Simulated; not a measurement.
# Worked sum: formation energy of the neutral 2 H_i in SiC (3C, zinc blende, F-43m)

Consider the formation energy of the neutral 2 H_i in SiC (3C, zinc blende, F-43m). Reaction: 32 SiC (3C, zinc blende) + H2 (gas) → cell A.

A: a supercell of 64 sites of SiC (3C, zinc blende, F-43m) with two times H off the lattice sites (1 C at 1.14 Å); the closest two of these centres are 2.1 Å apart; spin state with PBE: run without spin.

The program with PAW potentials; structures come from PBE relaxations, nuclei static, no net charge. The program runs with its default PAW set. Other levels take these structures. The lattices are those relaxed with PBE, so at other levels the solids can be strained, which adds to the spread. Larger cells are relaxed from a start prepared with the learned potential CHGNet, on a coarser mesh till forces fall under 0.03 eV/Å, which some starts already meet. A dispersion term (D3(BJ), or D4 for r2SCAN) was computed beside these levels and is taken off wherever the name lacks it. Mesh and cell size may move defect energies by 0.1 eV or more. The value holds for the reservoirs listed; other chemical potentials shift it.

Total energies of the cells in eV, at zero smearing width. They compare only within one column; the weights balance every element.

```csv
cell,atoms,weight,r2SCAN,PBEsol
A: SiC:2 H_i,66,+1,-28548.21736,-27824.59476
"SiC (3C, zinc blende)",64,−1,-28522.56858,-27798.48484
H2 (gas),2,−1,-31.88989,-31.21752
```

r2SCAN: (-28548.21736) − (-28522.56858) − (-31.88989) = 6.241 eV.

PBEsol: (-27824.59476) − (-27798.48484) − (-31.21752) = 5.108 eV.
